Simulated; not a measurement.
A structure of zinc blende HgSe, (111) cell, strained to GaSb (held in plane at the lattice of GaSb) off equilibrium:

```
CELL_PARAMETERS angstrom
      4.39486     0.00000     0.00000
     -2.19743     3.80606     0.00000
      0.00000     0.00000    10.93684
ATOMIC_POSITIONS crystal
  Hg 0.00000 0.00000 0.00000
  Se 0.00000 0.00000 0.25000
  Hg 0.33333 0.66667 0.33333
  Se 0.33333 0.66667 0.58333
  Hg 0.66667 0.33333 0.66667
  Se 0.66667 0.33333 0.91667
```

These are PBE (plane waves to 420 eV, PAW) values and carry that method's errors. No spin–orbit coupling. Its k-point mesh 9×9×3, Fermi–Dirac width 0.01 eV.

Problem. What forces act on the atoms (eV/Å, in the order given), and what is the pressure?

Solution. 
| atom | Fx | Fy | Fz |
|---|---|---|---|
| Hg1 | 0.000 | 0.000 | 0.062 |
| Se2 | 0.000 | 0.000 | -0.062 |
| Hg3 | 0.000 | 0.000 | 0.062 |
| Se4 | 0.000 | 0.000 | -0.062 |
| Hg5 | 0.000 | 0.000 | 0.062 |
| Se6 | 0.000 | 0.000 | -0.062 |

Pressure: 0.27 GPa.
